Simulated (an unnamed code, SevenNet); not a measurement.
**How the lattice constant a of MgCO3 (R-3c, No. 167) moves with the method**

No measured value is used here.

| level (code) | value (Å) |
|---|---|
| SevenNet-l3i5 (SevenNet) | 4.691 |
| LDA (unnamed code) | … |
| PBE (unnamed code) | 4.687 |
| rVV10 (unnamed code) | 4.678 |

What belongs in the gaps?


- LDA (unnamed code), value (Å): 4.598

Cutoffs differ between the levels. The unnamed code's density-functional and Hartree–Fock values are scalar-relativistic unless marked +SOC, with PAW data made under PBE.

Machine-learned potentials (SevenNet-l3i5) are trained on DFT data, which may include these solids.
